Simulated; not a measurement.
(Si,Ti)3N4: Ti$_{3}$N$_{32}$Si$_{21}$

A 56-atom cell of (Si,Ti)3N4 started in the spinel nitride structure, site fractions Si 0.875, Ti 0.125, short-range order +0.05 in the first shell of the mixed sites (0 is random, a negative value favours unlike neighbours), space group Cmm2 at the end, an ordered arrangement that its symmetry holds.

Method: PBE (plane waves to 420 eV, PAW). Spin–orbit coupling is left out; the runs are not spin-polarised; PBE gaps are too small against experiment. Its k-point mesh 3×3×3, Fermi–Dirac width 0.01 eV.

* **volume per atom**: 8.76 Å³
* **N–Si bonds**: 1.875 Å on average, from 1.764 to 1.940 (112)
* **N–Ti bonds**: 1.990 Å on average, from 1.909 to 2.037 (16)
* **structure type after relaxation**: still spinel, with two Ti on octahedral sites and one on a tetrahedral site
* **PBE gap over the mesh and listed points off it**: 1.54 eV

```xyz
56
Lattice="-0.0070 -7.8959 0.0000 -7.8959 -0.0070 0.0000 0.0000 0.0000 -7.8685" Properties=species:S:1:pos:R:3 pbc="T T T"
Si    -6.9504    -2.9468    -2.9534
Si    -2.9468    -6.9504    -2.9534
Si    -2.9321    -2.9321    -6.8684
Si    -6.9238    -6.9238    -6.8813
Si    -6.9248    -0.9780    -0.9776
Ti    -2.9481    -4.9547    -0.9777
Si    -2.9398    -0.9630    -4.9308
Si    -6.9398    -4.9630    -4.9308
Si    -4.9560    -0.9524    -2.9534
Si    -0.9524    -4.9560    -2.9534
Si    -0.9790    -0.9790    -6.8813
Si    -4.9707    -4.9707    -6.8684
Ti    -4.9547    -2.9481    -0.9777
Si    -0.9780    -6.9248    -0.9776
Si    -0.9630    -2.9398    -4.9308
Si    -4.9630    -6.9398    -4.9308
Si    -3.9479    -0.0035     0.0058
Si    -0.0035    -3.9479     0.0058
Si     0.0000     0.0000    -3.9410
Ti    -3.9514    -3.9514    -4.0019
Si    -1.9716    -5.9312    -5.8700
Si    -5.9312    -1.9716    -5.8700
Si    -5.9654    -5.9654    -1.9780
Si    -1.9374    -1.9374    -1.9780
N     -3.0414    -4.8614    -6.8132
N     -6.9690    -0.9338    -6.9398
N     -6.9679    -4.8829    -3.0262
N     -3.0200    -0.9349    -3.0262
N     -5.0232    -0.9330    -1.0472
N     -0.9330    -5.0232    -1.0472
N     -1.0269    -1.0269    -4.9795
N     -5.0903    -5.0903    -5.0269
N     -0.9338    -6.9690    -6.9398
N     -4.8614    -3.0414    -6.8132
N     -4.8829    -6.9679    -3.0262
N     -0.9349    -3.0200    -3.0262
N     -2.8796    -6.9698    -1.0472
N     -6.9698    -2.8796    -1.0472
N     -6.8759    -6.8759    -4.9795
N     -2.8125    -2.8125    -5.0269
N     -3.0253    -6.9864    -4.8589
N     -6.9864    -3.0253    -4.8589
N     -6.9927    -6.9927    -0.9212
N     -2.9291    -2.9291    -0.9087
N     -5.0058    -6.8712    -6.8241
N     -1.0316    -2.8970    -6.8241
N     -1.0384    -6.8644    -2.8897
N     -5.0791    -2.8237    -2.9455
N     -0.9164    -4.8775    -4.8589
N     -4.8775    -0.9164    -4.8589
N     -4.9737    -4.9737    -0.9087
N     -0.9101    -0.9101    -0.9212
N     -2.8970    -1.0316    -6.8241
N     -6.8712    -5.0058    -6.8241
N     -6.8644    -1.0384    -2.8897
N     -2.8237    -5.0791    -2.9455
```
